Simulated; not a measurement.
Band-edge transport in semiconductors and insulators: SnS₂ (P6_3mc) under several functionals (unnamed code without spin-orbit coupling). The PBE cell:

```
CELL_PARAMETERS angstrom
      3.66811     0.00000     0.00000
     -1.83405     3.17668     0.00000
      0.00000     0.00000    11.65011
ATOMIC_POSITIONS crystal
  Sn 0.33333 0.66667 0.62508
  Sn 0.66667 0.33333 0.12508
  S  0.66667 0.33333 0.75191
  S  0.33333 0.66667 0.25191
  S  0.00000 0.00000 0.99800
  S  0.00000 0.00000 0.49800
```

```csv
Functional,cell relaxed with,volume (Å³/atom),band gap,electron conductivity mass,hole conductivity mass,"Seebeck coefficient, n-type 1e19 cm⁻³"
PBE,PBE+d3bj,22.63,1.07 eV,0.39 mₑ,1.09 mₑ,-281 μV/K
PBEsol,PBEsol+d3bj,21.17,0.75 eV,0.33 mₑ,0.78 mₑ,-260 μV/K
```

For the band gap, PBE gives 1.07 eV and PBEsol 0.75 eV: PBE lies 43 % above.

The PBE and PBEsol rows stand on cells whose volumes differ by 6.9 %, so the difference holds the effect of the cell as well as that of the functional.

Masses are for dilute carriers at 300 K, harmonic means over directions unless an axis is named. Seebeck coefficients are for the stated density at 300 K, with one relaxation time for all states and whether or not that doping can be reached. Spin-orbit coupling is left out.

SnS2 (P6_3mc) is not the form stable at room temperature and pressure; it is a metastable, high-pressure, high- or low-temperature or hypothetical form. PBEsol with a dispersion correction tends to overbind, so the cell can be several per cent short, in bad cases over ten, which usually narrows a gap: SnS2 (P6_3mc).
